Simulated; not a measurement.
## Si: element substitutions

Consider Si in the diamond structure (space group Fd-3m, No. 227).

```
Si
1.0
    0.00000     2.71678     2.71678
    2.71678     0.00000     2.71678
    2.71678     2.71678     0.00000
Si
2
Cartesian
  2.71678   2.71678   2.71678
  4.07517   4.07517   4.07517
```

Each row replaces one element on all its sites; cell and atoms are relaxed.

All numbers come from PBEsol, without spin-orbit coupling, earlier PAW set.

| case | density | shortest interatomic distance |
|---|---|---|
| base | 2.33 g/cm³ | 235.3 pm |
| Si → Mg | 1.03 g/cm³ | 293.7 pm |
| Si → Ge | 5.28 g/cm³ | 245.8 pm |
| Si → Ti | 3.78 g/cm³ | 239.0 pm |
| Si → S | 2.32 g/cm³ | 246.0 pm |

No phonon test of stability was made. As relaxed here, Mg, Ti and S are hypothetical phases, not in the database extracts checked. The final runs are not spin-polarised. Ti has a high density of states at the Fermi level and may be magnetic at this level.
